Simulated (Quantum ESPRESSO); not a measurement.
# Short convergence ladders for In (I4/mmm, 1 atom in the cell)

```
CELL_PARAMETERS angstrom
      1.62987    -1.62987     2.48243
      1.62987     1.62987     2.48243
     -1.62987    -1.62987     2.48243
ATOMIC_POSITIONS crystal
  In 0.00000 0.00000 0.00000
```

Base method: PBE, PseudoDojo standard norm-conserving (PBE) pseudopotentials (plane waves; Quantum ESPRESSO 7.5).

Base settings: ecutwfc = 70 Ry; occupations = smearing; smearing = fermi-dirac; degauss = 0.0073499 Ry; potentials = {In: In.upf}; K_POINTS = automatic 7 7 7 0 0 0; conv_thr = 1e-11 Ry; mixing_beta = 0.5.

The count of work is k-points × plane waves × bands × iterations; it is no time. Core times come from one kind of shared machine, to one figure; runs under 30 s give none.

**The cutoff for other potential files**

Level: DFT, PBE, plane waves, SSSP 1.1.2 precision (PBE) pseudopotentials.

In this ladder: pseudopotentials = {In: In.pbe-dn-rrkjus_psl.0.2.2.UPF}. Moved along: ecutrho.

The second cell is the first with its lattice scaled by 0.98.

The mesh stays at the base's, so the ladder's end is converged at best in this setting alone.

Only quantities that move along the ladder and can be compared are tabulated.

```csv
ecutwfc,free energy less the last step's (meV/atom),energy of the compressed cell less the first (meV/atom),pressure (GPa),count of work / last,core time / last (rough)
32 Ry,97.74,27.42,0.98,0.10,–
38 Ry,55.64,25.66,-0.05,0.16,–
49 Ry,9.98,25.41,1.19,0.27,–
60 Ry,6.74,25.31,1.11,0.36,–
70 Ry,2.21,25.28,1.20,0.49,0.3
84 Ry,1.53,25.27,1.23,0.51,–
105 Ry,0.36,25.27,1.25,0.77,0.5
140 Ry,0.00,25.26,1.25,1.0,1
```

Coarsest ecutwfc that holds the pressure within 0.5 GPa of the last step, with all finer ones: 49 Ry, at 0.27 of the last step's count of work; the step before is off by 1.3 GPa.

Coarsest ecutwfc that holds the energy of the compressed cell less the first within 0.2 meV/atom of the last step, with all finer ones: 49 Ry, at 0.27 of the last step's count of work; the step before is off by 0.40 meV/atom.

Coarsest ecutwfc that holds the free energy within 1 meV/atom of the last step, with all finer ones: 105 Ry; the step before is off by 1.5 meV/atom.

The energy difference between the two cells stays within 1 meV/atom of the last step's from 38 Ry on, the total only from 105 Ry on: much of the error is common to both cells and cancels.

**The relaxed cell against the cutoff**

In this ladder: calculation = vc-relax; tprnfor = default; tstress = default.

The mesh stays at the base's, so the ladder's end is converged at best in this setting alone.

Only quantities that move along the ladder and can be compared are tabulated.

| ecutwfc | relaxed volume (Å³/atom) | relaxation steps | core time / last (rough) |
|---|---|---|---|
| 35 Ry | 16.255 | 5 | – |
| 42 Ry | 19.344 | 5 | 0.09 |
| 49 Ry | 22.266 | 7 | 0.1 |
| 60 Ry | 26.024 | 10 | 0.2 |
| 70 Ry | 27.294 | 10 | 0.3 |
| 84 Ry | 27.332 | 10 | 0.3 |
| 105 Ry | 27.332 | 10 | 0.6 |
| 140 Ry | 27.336 | 10 | 1 |

Coarsest ecutwfc that holds the relaxed volume within 0.055 Å³/atom of the last step, with all finer ones: 70 Ry, at about 0.3 of the last step's time; the step before is off by 1.3 Å³/atom.

At the lowest cutoff the cell relaxes to a volume 41 % smaller than at the highest. This is an artefact of Pulay stress: vc-relax keeps the starting cell's set of plane waves, so at too low a cutoff shrinking the cell raises the effective cutoff and lowers the energy. It is not the minimum of an energy–volume curve at constant cutoff.

On the base run: the starting cell has typed, rounded lattice constants, without a prior relaxation at this level. Its lattice was rescaled by up to half a per cent.
